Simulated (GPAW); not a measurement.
Quick settings and what they miss: a sheet of SnO (4 atoms in the cell)

Self-consistent single point.

```yaml
crystal:
  lattice:
    - [3.65664, 0.00000, 0.00000]
    - [0.00000, 3.65664, 0.00000]
    - [0.00000, 0.00000, 16.22535]
  atoms:
    - { symbol: Sn, position: [0.50000, 0.00000, 0.56858] }
    - { symbol: Sn, position: [0.00000, 0.50000, 0.43142] }
    - { symbol: O, position: [0.00000, 0.00000, 0.50000] }
    - { symbol: O, position: [0.50000, 0.50000, 0.50000] }
```

Computed with PBE, GPAW PAW datasets PBE (gpaw-data 1.0.1) (plane waves; GPAW).

Base settings: mode = pw; ecut = 900 eV; xc = PBE; kpts = 9 9 1; mesh shift (steps) = 0 0 0; occupations.name = fermi-dirac; occupations.width = 0.1 eV; nbands = -8; convergence.density = 1e-05 e/electron; symmetry.symmorphic = false; symmetry.tolerance = 0.0005; maxiter = 120.

Tight run (finer mesh or higher cutoff; not a proven limit): ecut: 900 eV → 1260 eV; kpts: 9 9 1 → 13 13 1; nbands: -8 → -4; convergence.density: 1e-05 e/electron → 3e-07 e/electron; convergence.energy: default → 3e-11 eV/electron; convergence.eigenstates: default → 3e-15; convergence.bands: default → -2. It gave top of the valence band (on the code's own zero) -1.94 eV; gap on the k-point mesh 3.13 eV; pressure averaged over the cell with its vacuum 4.99 GPa; largest force (vector length) 2.697 eV/Å.

Quick runs, as changes from the base:
- A: the base itself
- B: ecut: 900 eV → 720 eV; kpts: 9 9 1 → 6 6 1; occupations.name: fermi-dirac → methfessel-paxton; occupations.width: 0.1 eV → 0.136 eV; nbands: -8 → -4; occupations.order: default → 0; convergence.bands: default → -2
- C: ecut: 900 eV → 630 eV; kpts: 9 9 1 → 4 4 1; occupations.name: fermi-dirac → methfessel-paxton; occupations.width: 0.1 eV → 0.5 eV; nbands: -8 → -4; occupations.order: default → 1; convergence.bands: default → -2
- D: ecut: 900 eV → 450 eV; kpts: 9 9 1 → 2 2 1; occupations.name: fermi-dirac → methfessel-paxton; occupations.width: 0.1 eV → 0.2 eV; nbands: -8 → -4; occupations.order: default → 1; convergence.bands: default → -2
- E: ecut: 900 eV → 540 eV; kpts: 9 9 1 → 3 3 1; occupations.name: fermi-dirac → methfessel-paxton; occupations.width: 0.1 eV → 0.272 eV; nbands: -8 → -4; occupations.order: default → 0; convergence.bands: default → -2
- F: ecut: 900 eV → 630 eV; kpts: 9 9 1 → 8 8 1; occupations.width: 0.1 eV → 0.5 eV; nbands: -8 → -4; convergence.bands: default → -2

Energies are extrapolated to zero smearing width, which holds to low order in the width alone.

Dashes: gap of A, left out as unsure on this mesh or at this smearing; gap of C, no gap found; time of D, E, under 30 s.

Gaps are read on each run's own mesh, which may miss the band edges.

The count of work is k-points × plane waves × bands × iterations; it is no time. Core times come from one kind of shared machine and are given to one figure; runs under 30 s give none.

The starting cell was generated: these elements placed on a structure prototype, without a prior relaxation; it need not be a known phase or ordering of this composition. Its lattice was rescaled in the plane by a random factor within 2.5 % of one. In the base run, forces exceed 1 eV/Å.

```
run  energy less tight (meV/atom)  largest miss in a force vector (eV/Å)  gap on the mesh less tight (eV)  count of work / tight  core time / tight (rough)
---  ----------------------------  -------------------------------------  -------------------------------  ---------------------  -------------------------
A                             0.5                                  0.001                                –                   0.20                        0.2
B                             4.6                                  0.002                            0.061                  0.082                        0.1
C                            29.2                                  0.028                                –                  0.039                       0.06
D                           519.2                                  0.043                            0.186                  0.017                          –
E                           115.0                                  0.008                            0.077                  0.015                          –
F                            50.4                                  0.011                            0.000                  0.080                        0.1
```

Among the runs at the tight run's level, the energy misses run from 0.5 to 519.2 meV/atom.
